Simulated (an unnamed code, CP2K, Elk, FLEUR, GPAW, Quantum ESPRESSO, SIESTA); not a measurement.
## One structure in several programs: Te2Mo (P6_3/mmc, 6 atoms in the cell)

Self-consistent single point.

```xyz
6
Lattice="3.5011 0.0000 0.0000 -1.7506 3.0321 0.0000 0.0000 0.0000 14.3827" Properties=species:S:1:pos:R:3 pbc="T T T"
Te     0.0000     2.0214     9.0297
Te     1.7506     1.0107     5.3529
Te     1.7506     1.0107     1.8384
Te     0.0000     2.0214    12.5443
Mo     0.0000     2.0214     3.5957
Mo     1.7506     1.0107    10.7870
```

Shared settings, as the unnamed code writes them: kpoints.mp_grid.grid = 6 6 2; scf.occupations.method = fixed. Potentials and cutoffs stand in the table.

```csv
code,model,pressure (GPa),largest force (eV/Å),gap on the mesh (eV),cutoff
CP2K,"PBEsol, GPW, DZVP-MOLOPT-SR-GTH basis, GTH-PBE potentials (GTH_POTENTIALS)",5.96,1.157,0.954,grid 500 Ry
GPAW,"PBEsol, GPAW PAW datasets PBEsol (made by gpaw-setup)",1.72,0.619,0.952,550 eV
unnamed code,"PBEsol, PAW files made with PBE",2.41,0.708,0.970,420 eV
FLEUR,"PBEsol, all-electron FLAPW (FLEUR), scalar-relativistic valence",–,0.733,0.969,Kmax 4.2 1/bohr
Elk,"PBEsol, all-electron FP-LAPW, Elk's shipped species files, default APW+lo basis",–,–,0.960,rgkmax 7
Quantum ESPRESSO,"PBEsol, PSlibrary PAW (PBE) pseudopotentials",2.71,0.785,0.956,55 Ry
SIESTA,"GGA PBEsol, numerical atomic orbitals DZP, PseudoDojo PBEsol standard norm-conserving potentials (rewritten from UPF to PSML)",3.72,1.236,0.964,grid 300 Ry
```

A dash marks a value that a program does not give, or that is left out as unsure.

Gaps are read on the mesh.

On the unnamed code's run: spin-orbit coupling is off.

The spread over the programs that give each value: pressure within 4.24 GPa; largest force within 0.617 eV/Å; gap on the mesh within 0.018 eV.

CP2K and SIESTA use small atom-centred bases, whose incompleteness enters pressures, forces and empty levels differently from a plane-wave cutoff. FLEUR and Elk treat all electrons, but the usual bases taken here (sphere radii, linearisation, local orbitals, empty states) were not tested for convergence, so the values are no reference for the others. The unnamed code's pressure is given at a fixed set of plane waves, as the other plane-wave codes print theirs; with its correction for the finite basis it is 2.44 GPa. In the pressure, CP2K (by 3.55) and SIESTA (by 1.31) lie more than 1 GPa from the median of the plane-wave programs. In the force vectors, CP2K (by 0.449), GPAW (by 0.090) and SIESTA (by 0.528) lie more than 0.08 eV/Å from the median of the plane-wave programs.

The starting cell comes from a database of computed structures (which also holds hypothetical and non-ambient phases and stackings), without a prior relaxation at this level. Its lattice was rescaled by a random factor within 2.5 % of one.

Keys are those of the unnamed code.
